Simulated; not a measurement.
Antifluorite Na₂S was calculated with PBE (PAW).

Run with plane-wave cutoff 520 eV, 10×10×10 k mesh, Fermi–Dirac smearing 0.01 eV, scalar-relativistic PAW data made under PBE.

The cell has the measured lattice: a = 6.526 Å, b = 6.526 Å, c = 6.526 Å, α = 90.00°, β = 90.00°, γ = 90.00°.

Q: What does this level give for the band gap?

A: 
- band gap: 2.51 eV (direct)

Note: cell and atoms aren't relaxed at this level (pressure 0.6 GPa).

Computed values are for the static lattice.

It cost very roughly 8 core-seconds of CPU time.
